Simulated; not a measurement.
Consider CdSe in the zinc blende structure (space group F-43m, No. 216; a = 6.196 Å). Axes: x, y, z lie along the cube axes.

Level of theory: PBE (PAW; 420 eV plane waves; no spin-orbit coupling).

Before the change:

- Gap character = direct at Γ
- Band gap = 0.49 eV

Perturbation: the cell is stretched by 2.50 % along z with no lateral relaxation; the atoms relax in the strained cell.

Task: Predict the new gap character.

Result: The gap character is still direct at Γ.

Task: Predict the new band gap.

Result: The band gap decreases by 0.078 eV to 0.42 eV.

Stability against distortions was not tested. k-point labels follow each cell's own Brillouin zone.
